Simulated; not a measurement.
An OH-capped Ge nanowire along [110], 8 atoms a period besides the caps, stretched and compressed along its axis from its relaxed period of 4.145 Å, atoms relaxed at each length.

Calculation: PBE (plane waves to 420 eV, PAW). Mesh 1×1×8. No spin polarisation. Isolated but for its images some 11 Å away. An idealised model, cut from the bulk lattice. It keeps the symmetry and period of its start, so it need not be a minimum against all distortions. Values not marked SOC lack spin–orbit coupling. Buckling under compression is shut out by symmetry and the short period. Energies are free energies at a Fermi–Dirac width of 0.02 eV, from the unstrained cell.

| strain (%) | energy (meV a period) | axial force (nN) | PBE gap (eV) |
|---|---|---|---|
| -3.0 | +69 | -1.84 | 0.99 |
| -1.5 | ___ | ___ | ___ |
| 0.0 | 0 | 0.00 | 0.91 |
| +1.5 | +16 | +0.81 | 0.85 |
| +3.0 | ___ | ___ | ___ |
| +6.0 | +230 | +2.77 | 0.61 |

Some entries are withheld; supply them.


- -1.5, energy (meV a period): +17
- -1.5, axial force (nN): -0.87
- -1.5, PBE gap (eV): 0.96
- +3.0, energy (meV a period): +61
- +3.0, axial force (nN): +1.53
- +3.0, PBE gap (eV): 0.77
